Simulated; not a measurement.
Worked example: zone-centre phonon calculation of LaC2 (I4/mmm, 3 atoms in the cell).

Level of theory: LDA (PW92), PAW files made with PBE (plane waves).

```
LaC2
1.0
   -1.97717     1.97717     3.28824
    1.97717    -1.97717     3.28824
    1.97717     1.97717    -3.28824
La C
1 2
Direct
  0.00000   0.00000   0.00000
  0.40186   0.40186   0.00000
  0.59814   0.59814   0.00000
```

Reference input (self-consistent single point, DFT, PBEsol, plane waves, PAW files made with PBE): kpoints.mp_grid.grid = 14 14 14; hamiltonian.xc = pbesol; hamiltonian.pseudopotentials = {kind: paw} (the program's default PAW files); scf.occupations.method = fermi_dirac; scf.occupations.width = 0.0073 Ry. This run's input differs from it in these lines:

Input:
```diff
@@ -12,3 +12,3 @@
 hamiltonian:
-  xc: pbesol
+  xc: lda
   pseudopotentials: { paw: { folder: ./paw }, kind: paw }
@@ -16,6 +16,4 @@
   occupations: { method: fermi_dirac, width: 0.0073 Ry }
-output:
-  forces: true
-  eigenvalues: true
-  stress: true
+phonons:
+  method: dfpt
```

Output (repeated stretches shortened):

```
SCF iter   1: F=—  HF=-6563.392761 eV  |F-HF|=—  |Δ(HF+E_count)|=         —  Δρ=7.00e-2  dr2=2.49e0  ethr=3.10e-3  ⟨swp⟩=4.1  Hψ=27387  notcnv=0
all-band conjugate gradients solve this SCF's bands
preconditioner: auto → Kerker (q_TF=auto, 2.311 Å⁻¹)
SCF iter   2: F=—  HF=-6562.747370 eV  |F-HF|=—  |Δ(HF+E_count)|=   6.45e-1  Δρ=3.47e-2  dr2=5.16e-1  ethr=3.10e-3  ⟨swp⟩=2.1  Hψ=12490  notcnv=0
   [... lines left out ...]
SCF iter   9: F=—  HF=-6562.560620 eV  |F-HF|=—  |Δ(HF+E_count)|=  5.46e-11  Δρ=6.18e-7  dr2=3.13e-10  ethr=1.46e-11  ⟨swp⟩=2.3  Hψ=8203  notcnv=0
SCF iter  10: F=-6562.560620 eV  HF=-6562.560620 eV  |F-HF|=3.64e-12  |Δ(HF+E_count)|=  5.91e-11  Δρ=1.15e-7  dr2=7.17e-12  ethr=1.00e-12  ⟨swp⟩=5.6  Hψ=35154  notcnv=0
the search or the solves at the SCF's close seem to have found levels that the self-consistency loop had missed (the run counts 2) …
SCF 1 converged in 10 iterations: F = -6562.560620 eV  dr2 = 7.17e-12
DFPT response loops at Γ: preconditioner auto → Kerker (q_TF=auto, 2.311 Å⁻¹) (partly filled bands, converged f_vac=0.000) …
Free energy (F): -6562.560620 eV
Internal energy: -6562.526640 eV  (E = F + TS)
E sigma→0 (E₀):  -6562.543630 eV
Entropy (-TS):   -0.033980 eV (-11.327 meV/atom)
Fermi energy:    9.974718 eV
--- Phonons (Γ-DFPT): 4 representative perturbations + reference, on 428 of 2744 k-points (Σ response iterations 12) ---
  k mesh reduced under 4 symmetry operations, with k and −k counted as one. Each operation leaves every solved displacement unchanged or reverses it
  ASR residual: 1.209e-4 → 0.000e0 eV/Å²; symmetrization residual: 4.848e-7 eV/Å²
  ASR residual per site (eV/Å²): 5.34e-5 1.21e-4 1.21e-4
  Γ frequencies (cm⁻¹): 0.00 0.00 0.00 264.32 264.32 316.31 352.46 352.46 1651.33
  non-analytic LO–TO correction: not included (Born effective charges unavailable; polar crystals: no LO–TO splitting at Γ)
```

The run converged in 10 iterations. 

Summary of the result:
- Free energy E − TS (on the zero of these files): -6562.5606 eV
- Fermi level (on the code's own zero): 9.97 eV
- Zone-centre frequencies (cm⁻¹; negative means imaginary): 0, 0, 0, 264, 264, 316, 352, 352, 1651

The starting cell comes from a database of computed structures (which also holds hypothetical and non-ambient phases and stackings), without a prior relaxation at this level. Its lattice was rescaled by a random factor within 2.5 % of one.

Cost on one core of a shared machine: roughly 3 min.
